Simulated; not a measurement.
Relaxation of the outer planes of the (212) surface of tetragonal indium in its 1x1 cell, outermost plane spacing 0.64 Å in the ideal cut.

All values below come from PBE (plane waves to 420 eV, PAW).

Slab: 17 atoms, 10.2 Å thick at the start (thin: some spacings below the two listed change by more than the first, so the relaxation doesn't die out after them, and its size may depend on the slab's thickness); k 7x5x1, smearing 0.1 eV, dipole-corrected; all atoms relaxed, also sideways (largest displacement 0.45 Å); symmetry of the start imposed; no spin, no spin-orbit, no U.

```
plane  atoms  bulk spacing to the next (Å)  relaxed spacing (Å)  change (%)  rumpling (Å)
-----  -----  ----------------------------  -------------------  ----------  ------------
1         In                         0.638                0.512       -19.8          0.00
2         In                         0.638                0.660         3.4          0.00
```
